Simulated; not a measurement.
Starting structure for Zr on the 1x1 (0001) surface of hexagonal WC (cut with top plane W), one in a 2x2 cell, started at the site 'bridge W-W (span 2.9 Å)'.

Host crystal: hexagonal WC, a metal or without a clear band gap (PBE).

```yaml
crystal:
  lattice:
    - [5.84411, 0.00000, 0.00000]
    - [-2.92206, 5.06115, 0.00000]
    - [0.00000, 0.00000, 28.00000]
  atoms:
    - { symbol: W, position: [0.00000, 0.00000, 0.34912] }
    - { symbol: W, position: [0.00000, 0.50000, 0.34912] }
    - { symbol: W, position: [0.50000, 0.00000, 0.34912] }
    - { symbol: W, position: [0.50000, 0.50000, 0.34912] }
    - { symbol: C, position: [0.33333, 0.16667, 0.39763] }
    - { symbol: C, position: [0.33333, 0.66667, 0.39763] }
    - { symbol: C, position: [0.83333, 0.16667, 0.39763] }
    - { symbol: C, position: [0.83333, 0.66667, 0.39763] }
    - { symbol: W, position: [0.00000, 0.00000, 0.44911] }
    - { symbol: W, position: [0.00000, 0.50000, 0.44911] }
    - { symbol: W, position: [0.50000, 0.00000, 0.44911] }
    - { symbol: W, position: [0.50000, 0.50000, 0.44911] }
    - { symbol: C, position: [0.33333, 0.16667, 0.50000] }
    - { symbol: C, position: [0.33333, 0.66667, 0.50000] }
    - { symbol: C, position: [0.83333, 0.16667, 0.50000] }
    - { symbol: C, position: [0.83333, 0.66667, 0.50000] }
    - { symbol: W, position: [0.00000, 0.00000, 0.55089] }
    - { symbol: W, position: [0.00000, 0.50000, 0.55089] }
    - { symbol: W, position: [0.50000, 0.00000, 0.55089] }
    - { symbol: W, position: [0.50000, 0.50000, 0.55089] }
    - { symbol: C, position: [0.33333, 0.16667, 0.60237] }
    - { symbol: C, position: [0.33333, 0.66667, 0.60237] }
    - { symbol: C, position: [0.83333, 0.16667, 0.60237] }
    - { symbol: C, position: [0.83333, 0.66667, 0.60237] }
    - { symbol: W, position: [0.00000, 0.00000, 0.65088] }
    - { symbol: W, position: [0.00000, 0.50000, 0.65088] }
    - { symbol: W, position: [0.50000, 0.00000, 0.65088] }
    - { symbol: W, position: [0.50000, 0.50000, 0.65088] }
    - { symbol: Zr, position: [0.50000, 0.25000, 0.76303] }
```

Method: PBE (plane waves to 420 eV, PAW).

Slab: 29 atoms, 8.4 Å thick at the start under the adsorbate (thin: gaps and levels are the slab's own); k 6x6x1, smearing 0.1 eV, dipole-corrected; 12 atoms held, the rest relaxed; symmetry of the start imposed; spin-polarised, no spin-orbit, no U, no dispersion correction. Held atoms (counted from 1): 1, 2, 3, 4, 5, 6, 7, 8, 9, 10, 11, 12.

Question: Which atoms move most when this structure relaxes, how far, and what energy is gained?

Answer: the energy falls by 2.58 eV. The run ends with a moment of 1.1 μB a cell. At the end it is bonded to 3 W. In PBE this state lies 0.03 eV over the lowest of the starts that converged ('hollow W-W-W'). Moves over a fifth of the largest (Å, atoms counted from 1):

| atom | Δx | Δy | Δz |
|---|---|---|---|
| Zr29 | -0.73 | -0.42 | -0.98 |

Path of the relaxation:

| step | E − E_final (eV) | largest force component (eV/Å) |
|---|---|---|
| 1 | 2.578 | 2.717 |
| 2 | 1.928 | 3.017 |
| 4 | 0.689 | 2.755 |
| 5 | 0.244 | 1.321 |
| 7 | 0.085 | 0.220 |
| 8 | 0.056 | 0.234 |
| 10 | 0.001 | 0.042 |
| 11 | 0.000 | 0.017 |
